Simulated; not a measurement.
**TiSi2: response to strain**

Take TiSi₂ (space group Fddd, No. 70) as the base.

```yaml
crystal:
  lattice:
    - [0.00000, 4.13243, 4.28241]
    - [2.40310, 0.00000, 4.28241]
    - [2.40310, 4.13243, 0.00000]
  atoms:
    - { symbol: Si, position: [0.66301, 0.33699, 0.66301] }
    - { symbol: Si, position: [0.33699, 0.66301, 0.33699] }
    - { symbol: Si, position: [0.58699, 0.91301, 0.58699] }
    - { symbol: Si, position: [0.91301, 0.58699, 0.91301] }
    - { symbol: Ti, position: [0.00000, 0.00000, 0.00000] }
    - { symbol: Ti, position: [0.25000, 0.25000, 0.25000] }
```

Cartesian axes are those of the cell as printed.

Strains are applied to the cell and any free atomic positions relax; under biaxial strain the out-of-plane vector relaxes too.

Levels (PAW, earlier PAW set): PBE (420 eV, no spin-orbit coupling); r2SCAN (500 eV, no spin-orbit coupling).

The base cell above is that of PBE; each level relaxes its own structures.

Notes on the quantities. pressure: mean of the normal stresses, compression positive.

| case | pressure, PBE | pressure, r2SCAN |
|---|---|---|
| biaxial strain +0.90 %, plane normal [001], relaxed out of plane | -1.8 GPa | ___ |
| biaxial strain +3.24 %, plane normal [001], relaxed out of plane | -5.7 GPa | -6.0 GPa |
| tensor shear ε_xy = +0.78 % | 0.0 GPa | ___ |

What belongs in the blanks?


- biaxial strain +0.90 %, plane normal [001], relaxed out of plane, pressure, r2SCAN: -1.9 GPa
- tensor shear ε_xy = +0.78 %, pressure, r2SCAN: 0.0 GPa

The two levels differ by at most about 0.3 GPa. They put the cases in the same order.

Without a gap, meshes like the base's 13×13×13 leave anisotropic stresses uncertain by several tenths of a GPa, and small strain energies with them. Whether these cells are dynamically stable was not tested. All final runs are without spin polarisation.
